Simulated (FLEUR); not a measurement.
Short convergence ladders for BP (R3m, 2 atoms in the cell)

```
CELL_PARAMETERS angstrom
      0.00000     2.28135     2.28135
      2.28135     0.00000     2.28135
      2.28135     2.28135     0.00000
ATOMIC_POSITIONS crystal
  B  0.00633 0.00633 0.00633
  P  0.25000 0.25000 0.25000
```

Base method: PBE, all-electron FLAPW (FLEUR), scalar-relativistic valence run with FLEUR.

Base settings: Kmax = 4.5 1/bohr; GmaxXC = 18 1/bohr; xcFunctional = pbe; jspins = 1; l_soc = F; mode = hist; fermiSmearingEnergy = 0.00183747 Htr; mesh (inpgen div1-3) = 3 3 3; inpgen gamma flag = false; Gmax = 18 1/bohr.

**The setting Gmax**

Moved along: GmaxXC.

The mesh stays at the base's, so the ladder's end is converged at best in this setting alone.

Only quantities that move along the ladder and can be compared are tabulated; the gap is left out on so coarse a mesh.

| Gmax | free energy less the last step's (meV/atom) |
|---|---|
| 9.9 1/bohr | -0.60 |
| 11.2 1/bohr | 0.18 |
| 13.5 1/bohr | 0.00 |
| 15.8 1/bohr | -0.01 |
| 18 1/bohr | 0.00 |
| 20.2 1/bohr | 0.00 |
| 22.5 1/bohr | 0.00 |

Coarsest Gmax that holds the free energy within 0.5 meV/atom of the last step, with all finer ones: 11.2 1/bohr; the step before is off by 0.60 meV/atom.

**The density cutoff**

Moved along: GmaxXC.

The mesh stays at the base's, so the ladder's end is converged at best in this setting alone.

Only quantities that move along the ladder and can be compared are tabulated; the gap is left out on so coarse a mesh.

```tsv
Gmax	free energy less the last step's (meV/atom)
9 1/bohr	-1.17
10.1 1/bohr	-0.55
11 1/bohr	-0.05
12.7 1/bohr	-0.01
14.2 1/bohr	-0.01
15.6 1/bohr	0.00
18 1/bohr	0.00
```

Coarsest Gmax that holds the free energy within 0.5 meV/atom of the last step, with all finer ones: 11 1/bohr; the step before is off by 0.55 meV/atom.

On the base run: the starting cell has typed, rounded lattice constants, without a prior relaxation at this level. Its lattice was rescaled by up to half a per cent. One atom was moved a little off its site on purpose. Values depend on the basis (sphere radii, cutoffs, local orbitals), which need not be converged. In the base run, forces exceed 1 eV/Å.
